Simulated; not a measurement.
Model: C(111) 1x1 surface, 12 top atoms, 3 bilayers, bottom bilayer H-capped and fixed, every top atom capped by H; cell 7.5 x 8.7 Å; about 5 Å thick over the host's atoms, 36 atoms held. Calculation: PBE-D3(BJ) (plane waves to 420 eV, PAW). k mesh 2 x 1 x 1. The slab states were run without spin polarisation. No spin-orbit coupling. Results hold for this slab, coverage and mesh. No zero-point or entropy terms are included. Each state was relaxed from one prepared geometry.

End state of this step: InCl3 exchanges a ligand with a surface C-H group and HCl forms. Atoms near the product:

```
atom    x (Å)  y (Å)   z (Å)
------  -----  -----  ------
H(14)   0.003  8.710   7.819
H(31)   1.249  6.548   7.819
H(46)   2.515  8.709   7.816
H(62)   3.173  6.790  10.619
H(63)   3.785  6.551   7.817
In(a0)  2.508  4.332   8.959
Cl(a1)  2.232  7.700  10.429
Cl(a2)  4.352  5.013  10.377
Cl(a3)  0.833  3.460  10.384
```

Problem. What energy does it take to move HCl into the gas, one a cell, with the surface relaxed behind it, and what are its closest contacts before it leaves?

Solution. 0.39 eV. Its closest contacts to the rest of the cell: H(62)...Cl(a2) 2.15 Å, Cl(a1)...H(46) 2.81 Å, H(62)...H(63) 2.88 Å.

Here InCl3 is the monomer.
